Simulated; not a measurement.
Cell of silicon (1 1 1) on zinc-blende CuCl (1 1 1) (film strained to the substrate, relaxed from bare cut faces; at one interface a Cu layer lies between the Si and the outermost Cl plane, so that two Cl planes face each other across an empty gap inside the CuCl; started ferromagnetic, ended non-magnetic), with its geometry taken from a PBE run:

```
CELL_PARAMETERS angstrom
      3.83531     0.00008     0.02741
      1.91765     3.32159    -0.00121
     -1.54965     0.14934    29.92497
ATOMIC_POSITIONS crystal
  Cl 0.84134 0.46434 0.03854
  Cl 0.25663 0.88928 0.15759
  Cl 0.62581 0.22069 0.26083
  Cl 0.99820 0.55203 0.36424
  Cl 0.35496 0.87096 0.46847
  Cu 0.36581 0.00701 0.99057
  Cu 0.59509 0.22259 0.17232
  Cu 0.96748 0.55397 0.28523
  Cu 0.34131 0.88950 0.39381
  Cu 0.52014 0.28513 0.52305
  Si 0.87341 0.61232 0.55859
  Si 0.86962 0.63043 0.63736
  Si 0.21241 0.96350 0.66436
  Si 0.23993 0.96341 0.74351
  Si 0.58269 0.29663 0.77023
  Si 0.60573 0.29314 0.84935
  Si 0.94841 0.62624 0.87613
  Si 0.01592 0.66957 0.95484
```
Starting moments (μB, in the order of the record's atoms Cl Cl Cl Cl Cl Cu Cu Cu Cu Cu Si Si Si Si Si Si Si Si): 0.5 0.0 0.0 0.0 0.5 0.5 0.0 0.0 0.0 0.5 0.5 0.0 0.0 0.0 0.0 0.0 0.0 0.5.

The numbers are results of PBE (plane waves to 420 eV, PAW), not measurements. Spin–orbit coupling is left out. Its k-point mesh 7×7×1, Fermi–Dirac width 0.05 eV.

Question: Give the plane-averaged electrostatic potential energy of an electron along the normal (the smooth PAW potential), about its mean over the cell.

Answer: 
```
z (Å) | V (eV)
    0.000 | ############ -1.99
    0.277 | ################# 0.70
    0.554 | ################## 1.48
    0.693 | ################# 0.76
    0.970 | ############## -0.68
    1.247 | ############### -0.53
    1.525 | ################## 1.64
    1.802 | ######################## 5.13
    1.940 | ########################### 6.67
    2.217 | ############################# 8.19
    2.495 | ############################## 8.67
    2.772 | ############################## 8.75
    3.049 | ############################## 8.63
    3.188 | ############################## 8.49
    3.465 | ############################# 8.01
    3.742 | ########################### 6.91
    4.019 | ###################### 4.16
    4.296 | ############### -0.57
    4.574 | ###### -5.94
    4.712 | ## -8.08
    4.989 |  -9.38
    5.266 | ##### -6.63
    5.544 | ############# -1.62
    5.821 | ##################### 3.07
    5.959 | ######################## 4.83
    6.237 | ########################## 6.54
    6.514 | ########################### 7.02
    6.791 | ########################### 6.66
    7.068 | ####################### 4.77
    7.207 | #################### 2.97
    7.484 | ############## -0.92
    7.761 | ######### -4.12
    8.038 | #### -6.70
    8.315 | #### -6.67
    8.454 | ###### -5.53
    8.731 | ########### -2.70
    9.008 | ################# 0.62
    9.286 | ####################### 4.29
    9.563 | ########################## 6.12
    9.701 | ########################## 6.38
    9.979 | ######################### 5.99
   10.256 | ##################### 3.55
   10.533 | ############### -0.12
   10.810 | ########### -2.77
   10.949 | ######### -3.67
   11.226 | ####### -5.21
   11.503 | ####### -5.10
   11.780 | ########## -3.46
   12.057 | ############# -1.43
   12.335 | ################### 1.96
   12.473 | ###################### 3.83
   12.750 | ########################## 6.20
   13.028 | ########################## 6.60
   13.305 | ######################## 5.15
   13.582 | ################### 1.92
   13.721 | ################ 0.52
   13.998 | ############## -0.92
   14.275 | ############### -0.31
   14.552 | ################## 1.80
   14.829 | ##################### 3.27
   14.968 | #################### 2.56
   15.245 | ############### -0.59
   15.522 | ########## -3.08
   15.799 | ######### -4.10
   16.077 | ######## -4.36
   16.215 | ######## -4.40
   16.492 | ######## -4.41
   16.770 | ######### -4.22
   17.047 | ############ -2.10
   17.324 | ################## 1.57
   17.462 | ##################### 3.31
   17.740 | ######################## 5.21
   18.017 | ######################## 5.33
   18.294 | ###################### 3.70
   18.571 | ############### -0.02
   18.848 | ######### -3.90
   18.987 | ####### -5.35
   19.264 | ### -7.41
   19.541 | ## -8.04
   19.819 | #### -6.67
   20.096 | ######### -4.23
   20.234 | ########### -2.48
   20.511 | ################## 1.57
   20.789 | ####################### 4.48
   21.066 | ######################## 5.34
   21.343 | ####################### 4.53
   21.482 | ##################### 3.42
   21.759 | ############### -0.33
   22.036 | ######### -4.14
   22.313 | #### -6.67
   22.590 | ## -8.12
   22.729 | ## -8.11
   23.006 | ##### -6.63
   23.283 | ######### -4.08
   23.560 | ############### -0.25
   23.838 | ##################### 3.48
   23.976 | ####################### 4.57
   24.253 | ######################## 5.36
   24.531 | ####################### 4.46
   24.808 | ################## 1.52
   25.085 | ########### -2.54
   25.224 | ######## -4.28
   25.501 | #### -6.75
   25.778 | ## -8.10
   26.055 | ### -7.39
   26.332 | ####### -5.25
   26.609 | ############ -1.89
   26.748 | ################ 0.18
   27.025 | ###################### 3.83
   27.302 | ######################## 5.39
   27.580 | ######################## 5.21
   27.857 | ##################### 3.26
   27.995 | ################## 1.51
   28.273 | ############ -2.10
   28.550 | ######### -4.12
   28.827 | ######## -4.28
   29.104 | ######## -4.30
   29.243 | ######## -4.27
   29.520 | ######### -4.04
   29.797 | ########### -3.00
```
